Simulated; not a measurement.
A stack in vacuum: Ni-slab (√7×√7) on MoS2 (2×2), started at antiparallel, shifted by (1/3,2/3) (MoS2 trigonal-prismatic (1H); layers strained to one cell; started ferromagnetic); the local minimum reached from a spacing of 2.9 Å, and another start can end elsewhere.

All values below come from PBE+D3(BJ) (plane waves to 420 eV, PAW). Spin–orbit coupling is left out. Its k-point mesh 6×6×1, Fermi–Dirac width 0.05 eV. A dipole correction is on.

Q: Predict its spacing, binding and band alignment.

A: The gap between facing atomic planes is 1.98 Å and the step of the vacuum level across the stack (top less bottom) comes out as +0.28 eV. The in-plane strain of Ni-slab against the same thin slab relaxed alone is -2.1 %, the interaction energy of the frozen layers is -116.6 meV/Å² and the interaction energy without the D3 term at this geometry comes out as -33.2 meV/Å². The work functions of the lower and upper faces is 4.91 and 5.19 eV, the estimate of the barrier from a rigid shift of the sheet's edges is withheld, since binding this strong or this close can mix the sheet's bands with the metal's and the work function of the free Ni-slab face comes out as 5.21 eV. The electron barrier by the Schottky–Mott rule, from the layers frozen as in the stack comes out as 1.11 eV.
